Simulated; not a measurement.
System: Ge (P6₃/mmc, No. 194, 8 atoms in the cell; start mp-1091415; another form than the element's usual one). Method: PBEsol (PAW).

Settings: plane-wave cutoff 520 eV, 18×18×4 k mesh (along the axes of the cell as run), Fermi–Dirac smearing 0.05 eV, scalar-relativistic PAW data made under PBE.

Cell (relaxed at this level):

```cif
data_Ge8
_chemical_formula_sum 'Ge8'
_space_group_name_H-M_alt 'P63/mmc'
_space_group_IT_number 194
_space_group_name_Hall '-P 6c 2c'
_cell_length_a 4.00399
_cell_length_b 4.00399
_cell_length_c 13.14527
_cell_angle_alpha 90.000
_cell_angle_beta 90.000
_cell_angle_gamma 120.000
loop_
_atom_site_label
_atom_site_type_symbol
_atom_site_symmetry_multiplicity
_atom_site_Wyckoff_symbol
_atom_site_fract_x
_atom_site_fract_y
_atom_site_fract_z
_atom_site_occupancy
Ge1 Ge 4 e 0.00000 0.00000 0.09318 1
Ge2 Ge 4 f 0.33333 0.66667 0.15586 1
```

**Question.** Predict the bulk modulus B0.

**Answer.** 
bulk modulus B0: 67.6 GPa

Note: the relaxation could not lower the start's symmetry, so the cell can be a saddle point above a distorted one; the bulk modulus is −V dP/dV from two relaxed cells at ±2 % in volume.

A start named mp-… is a Materials Project structure, which need not be a measured phase.
